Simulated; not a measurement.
Results of r²SCANh (PAW) for fluorite HgF2.

Numerical settings: plane-wave cutoff 520 eV, 8×8×8 k mesh, Fermi–Dirac smearing 0.01 eV, scalar-relativistic PAW data made under PBE.

Computed at the level's own relaxed cell.

### Question
What does this level give for the equilibrium lattice constant a, band gap and bulk modulus?

### Answer

- equilibrium lattice constant a: 5.530 Å
- band gap: 2.49 eV (on the SCF k mesh)
- bulk modulus: 109 GPa

Spin–orbit coupling is not included.

The computed numbers hold no vibrational or temperature effects.

The result took around 9 core-minutes (rough).

The program is a code for electronic structure.
